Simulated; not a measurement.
**H-capped wurtzite CdS nanowire along [0001], 12 atoms a period besides the caps**

Levels: PBE (plane waves to 420 eV, PAW); PBE with spin-orbit coupling; r2SCAN (plane waves to 500 eV, PAW). Unmarked values and the geometry are of the first. Mesh 1×1×6. No spin polarisation. Isolated but for its images some 11 Å away. An idealised model, cut from the bulk lattice. Only distortions within the start's symmetry and period were free.

| Quantity | Value |
|---|---|
| period along the axis (24 atoms) | 6.558 Å |
| largest distance between nuclei across the axis | 8.83 Å |
| energy over the bulk wurtzite CdS and H2 molecule | +512 meV per atom other than the caps |
| PBE gap | 3.91 eV, indirect, from Γ to k = 0.188 × 2π/c |
| electron mass along the axis (PBE) | 1.0 mₑ |
| hole mass along the axis (PBE) | 3.5 mₑ |
| valence and conduction edges under the vacuum level (PBE) | 6.49 and 2.59 eV |
| PBE+SOC gap at this geometry | 3.89 eV |
| r2SCAN gap at this geometry | 4.43 eV |

```xyz
24
Lattice="18.5000 0.0000 0.0000 0.0000 19.5000 0.0000 0.0000 0.0000 6.5585" Properties=species:S:1:pos:R:3 pbc="T T T"
Cd     6.7542     8.3090    -0.0101
S      7.3271     8.6397     2.5183
Cd     6.7542    11.1910     3.2692
S      7.3271    10.8603     5.7975
Cd     9.2500     6.8679     3.2692
S      9.2500     7.5295     5.7975
Cd     9.2500    12.6321    -0.0101
S      9.2500    11.9705     2.5182
Cd    11.7458     8.3090    -0.0101
S     11.1729     8.6397     2.5183
Cd    11.7458    11.1910     3.2692
S     11.1729    10.8603     5.7975
H      5.4277     7.5434     5.7989
H      6.2529     8.0196     3.0602
H      5.4277    11.9566     2.5197
H      6.2529    11.4804     6.3394
H      9.2500     5.3364     2.5196
H      9.2500     6.2892     6.3395
H      9.2500    14.1636     5.7989
H      9.2500    13.2108     3.0602
H     13.0723     7.5434     5.7989
H     12.2471     8.0196     3.0602
H     13.0723    11.9566     2.5197
H     12.2471    11.4804     6.3394
```
